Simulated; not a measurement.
Consider the strain energy of Zn, cell A over cell B. The value is E(A) − E(B), in meV per atom.

A: Zn (hcp, P6₃/mmc), 2 atoms in the cell, strained: lattice held at the given values, k-point mesh 19×19×10 on the run's own vectors.
```
Zn
1.0
    2.74346     0.00000     0.00000
   -1.37173     2.37590     0.00000
    0.00000     0.00000     4.66388
Zn
2
Cartesian
  0.00000   0.00000   0.00000
  0.00000   1.58394   2.33194
```

B: Zn (hcp, P6₃/mmc), 2 atoms in the cell, strained: lattice held at the given values, k-point mesh 20×20×9 on the run's own vectors.
```yaml
crystal:
  lattice:
    - [2.66433, 0.00000, 0.00000]
    - [-1.33217, 2.30738, 0.00000]
    - [0.00000, 0.00000, 4.94500]
  atoms:
    - { symbol: Zn, position: [0.00000, 0.00000, 0.00000] }
    - { symbol: Zn, position: [0.33333, 0.66667, 0.50000] }
```

Computed with an electronic-structure code (plane waves, PAW), its PAW set soft_1, cutoff 420 eV, 500 eV for r2SCAN. The structures are at rest with PBE, within the held lattices; other levels are single points on them. Neutral cells; Fermi-Dirac smearing of at most 0.10 eV in the solids, energies taken to zero width. The lattices are those relaxed with PBE or held as stated, so at other levels the solids can be strained, which adds to the spread. A dispersion term (D3(BJ), or D4 for r2SCAN) was computed beside these levels and is taken off wherever the name lacks it. Static lattices, no vibrational contributions.

**Question.** Predict the value from r2SCAN.

**Answer.** 14 meV/atom for A less B, so Zn (hcp, P6₃/mmc) (B) lies lower.

**Question.** How does the value move with the functional?

**Answer.** 
| Level | value (meV/atom) | less r2SCAN |
|---|---|---|
| PBE | 9 | -5 |

The levels span 5 meV/atom, from PBE (9) to r2SCAN (14).

The program is a quantum-chemistry and plane-wave code.
